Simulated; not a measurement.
Consider MoS$_{2}$ in the 3R-MoS2 type structure (space group R3m, No. 160; a = 3.116 Å, c = 17.356 Å (hexagonal axes); layered, stacked along the Cartesian z axis).

All numbers come from PBEsol-D3(BJ), without spin-orbit coupling.

Before the change:

| Item | Result |
|---|---|
| Band gap | 0.50 eV |
| Pressure | 0.0 GPa |

Perturbation: an isotropic linear strain of −4.11 %; the atoms relax in the strained cell.

Task: Predict the new largest internal atomic displacement.

Result: The largest internal atomic displacement amounts to 0.094 Å.

Task: What happens to the band gap?

Result: The band gap becomes zero (base: 0.50 eV).

Task: What happens to the pressure?

Result: The pressure (mean of the normal stresses, compression positive) goes from zero to 15.5 GPa.

Task: Predict the new energy relative to the base.

Result: The energy goes up by 82 meV/atom.

Stability against distortions was not tested. All final runs are without spin polarisation. Gaps under 0.05 eV, about the width of the smearing, are given as zero. A zero or small gap of MoS2 under isotropic strain −4.11 % can be the functional's error rather than a property of the material.
